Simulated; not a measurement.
Band offset of CaS/LiBr (001) on LiBr by the potential line-up, from a (001) superlattice of 4 layers of CaS and 16 of LiBr (both in the rock salt type), in-plane lattice that of LiBr; the cell holds Ca4S4Li16Br16. Offsets are the edge of LiBr less that of CaS.

Values marked by level come from PBE (plane waves to 420 eV, PAW); HSE06 (plane waves to 420 eV, PAW). Geometries and values that name no level are of the first. Spin–orbit coupling is left out; PBE gaps are too small against experiment. Its k-point mesh 6×6×1, Fermi–Dirac width 0.01 eV. HSE06 ran on meshes of its own (5×5×4); its edges and gaps are taken over the mesh and over extra points off it, mostly where PBE has its edges.

```
quantity (eV)                                          CaS    LiBr
---------------------------------------------------  -----  ------
valence edge over the bulk's mean potential (HSE06)  2.460  -0.120
conduction edge over the same (HSE06)                5.729   6.011
```

In the superlattice the mean electrostatic potential energy in LiBr lies +1.526 eV against that in CaS (PBE).

Work out the offsets and the type of alignment.

Valence: -0.120 − (2.460) + (+1.526) = -1.05 eV. Conduction: 6.011 − (5.729) + (+1.526) = +1.81 eV. The junction is type I (straddling).
